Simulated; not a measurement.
Take an 8-atom supercell of BeO in the wurtzite structure (space group P6_3mc, No. 186) at its relaxed geometry as the base.

```yaml
crystal:
  lattice:
    - [4.06772, -2.34850, 0.00000]
    - [1.35591, 2.34850, 0.00000]
    - [0.00000, 0.00000, 4.40456]
  atoms:
    - { symbol: Be, position: [0.16667, 0.50000, 0.00149] }
    - { symbol: Be, position: [0.66667, 0.00000, 0.00149] }
    - { symbol: Be, position: [0.83333, 0.50000, 0.50149] }
    - { symbol: Be, position: [0.33333, 0.00000, 0.50149] }
    - { symbol: O, position: [0.16667, 0.50000, 0.62371] }
    - { symbol: O, position: [0.66667, 0.00000, 0.62371] }
    - { symbol: O, position: [0.83333, 0.50000, 0.12371] }
    - { symbol: O, position: [0.33333, 0.00000, 0.12371] }
```

Level of theory: plane-wave PAW DFT at the PBE level (unnamed code 420 eV), scalar-relativistic without spin-orbit coupling.

Before the change:

- Pressure = 0.0 GPa
- Mean distance from the defect site to its nearest host atoms = 166 pm

Perturbation: one O atom is replaced by S, atoms relaxed at fixed cell, starting from a slightly rattled geometry.

Problem. Estimate the effect on the largest displacement of a host atom from its site in the perfect cell, pressure and mean distance from the defect site to its nearest host atoms.

Solution. The largest displacement of a host atom from its site in the perfect cell amounts to 0.34 Å; the pressure goes from zero to 52.2 GPa; the mean distance from the defect site to its nearest host atoms rises by 23 pm to 189 pm.

The magnetic state is the one reached from the starting moments; the real material's order can differ, and small cells can't hold many antiferromagnetic ones. The cell is small, so the values are those of an ordered compound at a high defect concentration; dilute-limit values will differ. Starting moments died away, wholly or in part, for S on a O site; another magnetic solution may exist. The defect cell is spin-polarised and ends with 0.0 μB.
